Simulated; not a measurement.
Consider KTaO$_{3}$ in the cubic perovskite structure (space group Pm-3m, No. 221; a = 3.9520 Å).

Method: DFT with LDA, PAW potentials and a 420 eV plane-wave cutoff, spin-orbit coupling left out.

For the base:

| Property | Value |
|---|---|
| Pressure | -0.01 GPa |
| Smallest direct gap | 2.73 eV |

Perturbation: the cell is scaled by 0.9820 in all directions; the atoms relax in the strained cell.

Estimate the effect on the energy relative to the base, mean deformation potential ΔEg/Δln V of the fundamental gap (indirect, R to Γ), pressure and smallest direct gap.

The energy grows by 26 meV/atom; the mean deformation potential ΔEg/Δln V of the fundamental (indirect) gap is -1.9 eV; the pressure increases by 13.404 GPa (-0.01 GPa → 13.40 GPa); the smallest direct gap increases by 0.06 eV to 2.79 eV.

With Ta present, leaving out spin-orbit coupling can change the band edges. Stability against distortions was not tested.
